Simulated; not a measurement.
Start of a relaxation of GaN-ML on ZnO-ML (ZnO-ML and GaN-ML a predicted or substrate-bound sheet, here free; layers strained to one cell):

```
CELL_PARAMETERS angstrom
      3.27111     0.00000     0.00000
     -1.63556     2.83287     0.00000
      0.00000     0.00000    21.35000
ATOMIC_POSITIONS crystal
  Zn 0.33333 0.66667 0.42155
  O  0.66667 0.33333 0.42155
  Ga 0.66667 0.33333 0.57845
  N  0.00000 0.00000 0.57845
```

Calculation: PBE+D3(BJ) (plane waves to 420 eV, PAW). Scalar-relativistic, without spin–orbit coupling. Its k-point mesh 12×12×1, Fermi–Dirac width 0.01 eV. A dipole correction is on.

Held fixed: the whole cell; free forces relaxed under 0.012 eV/Å.

Problem. What does it relax into, and how much energy is released?

Solution. The energy falls by 0.070 eV, and the end has space group P3m1, which the start had and the run cannot lower; the largest move of an atom within the cell is 0.329 Å (Ga3).

```
CELL_PARAMETERS angstrom
      3.27111     0.00000     0.00000
     -1.63556     2.83287     0.00000
      0.00000     0.00000    21.35000
ATOMIC_POSITIONS crystal
  Zn 0.33333 0.66667 0.43648
  O  0.66667 0.33333 0.43510
  Ga 0.66667 0.33333 0.56306
  N  0.00000 0.00000 0.56536
```
